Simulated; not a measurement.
For L1₂ (Cu3Au-type) Pt3Co, LDA (PAW) gives:

| Quantity | Result |
|---|---|
| lattice parameter a | 3.801 Å |
| bulk modulus B0 | 288 GPa |
| formation enthalpy | -0.036 eV/atom |
| magnetic moment | 1.80 μB |

**Question.** What does r²SCANh (plane waves, PAW) give for the same quantities?

**Answer.** 
- lattice constant a: 3.871 Å (grows by 1.8 %)
- bulk modulus: 244 GPa (decreases by 15 %)
- formation enthalpy: -0.290 eV/atom (moves by -0.254 eV/atom)
- magnetic moment: 2.41 μB (grows by 0.61 μB)

Changes are worked out from the printed values.

Unless a cell is named, each level is at its own relaxed cell (LDA 13.73, r²SCANh 14.50 Å³/atom).

Levels without +SOC leave out spin–orbit coupling, which shifts energies and cells of such heavy elements.

Spin-polarised runs: LDA (parallel moments), r²SCANh (parallel moments).

The program's density-functional and Hartree–Fock values are scalar-relativistic unless marked +SOC, with PAW data made under PBE.
